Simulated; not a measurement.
A structure of (Rh,Ir) alloy cell IrRh3 (face-centred cubic start) off equilibrium:

```xyz
16
Lattice="3.8565 3.8565 3.8559 3.8564 -3.8564 3.8559 3.8564 -3.8564 -3.8559" Properties=species:S:1:pos:R:3 pbc="T T T"
Ir     5.7948    -5.7949     0.0000
Rh     3.8231    -1.9388    -1.9280
Rh     3.8462    -3.8462     0.0000
Rh     5.7738    -1.9173     0.0249
Rh     5.7738    -3.8665     1.9280
Rh     7.7230    -1.9173     1.9280
Ir     1.9384    -1.9384     0.0000
Rh     3.8657    -0.0093     0.0193
Ir     3.8485    -1.9194     1.9280
Ir     5.7759     0.0080     1.9280
Rh     5.7738    -1.9173     3.8310
Rh    -0.0103     0.0103     0.0000
Rh     1.9389    -0.0332     1.9280
Rh     3.8897     1.9176     1.9280
Rh     3.8657    -0.0093     3.8366
Rh     5.7953     0.0334     5.7839
```

These are PBE (plane waves to 420 eV, PAW) values and carry that method's errors. Scalar-relativistic, without spin–orbit coupling. Its k-point mesh 6×6×6, Fermi–Dirac width 0.05 eV.

Question: What forces act on the atoms (eV/Å, in the order given), and what is the pressure?

Answer: 
```json
[
 {"atom": "Ir1", "Fx": "-0.120", "Fy": "0.120", "Fz": "0.000"},
 {"atom": "Rh2", "Fx": "0.392", "Fy": "0.132", "Fz": "0.000"},
 {"atom": "Rh3", "Fx": "0.141", "Fy": "-0.141", "Fz": "0.000"},
 {"atom": "Rh4", "Fx": "0.134", "Fy": "-0.134", "Fz": "-0.289"},
 {"atom": "Rh5", "Fx": "0.090", "Fy": "0.103", "Fz": "0.000"},
 {"atom": "Rh6", "Fx": "-0.103", "Fy": "-0.090", "Fz": "0.000"},
 {"atom": "Ir7", "Fx": "-0.120", "Fy": "0.120", "Fz": "0.000"},
 {"atom": "Rh8", "Fx": "-0.114", "Fy": "0.114", "Fz": "-0.228"},
 {"atom": "Ir9", "Fx": "0.103", "Fy": "-0.105", "Fz": "0.000"},
 {"atom": "Ir10", "Fx": "0.105", "Fy": "-0.103", "Fz": "0.000"},
 {"atom": "Rh11", "Fx": "0.134", "Fy": "-0.134", "Fz": "0.289"},
 {"atom": "Rh12", "Fx": "0.141", "Fy": "-0.141", "Fz": "0.000"},
 {"atom": "Rh13", "Fx": "-0.137", "Fy": "0.400", "Fz": "0.000"},
 {"atom": "Rh14", "Fx": "-0.400", "Fy": "0.137", "Fz": "0.000"},
 {"atom": "Rh15", "Fx": "-0.114", "Fy": "0.114", "Fz": "0.228"},
 {"atom": "Rh16", "Fx": "-0.132", "Fy": "-0.392", "Fz": "0.000"}
]
```

Pressure: -3.27 GPa.
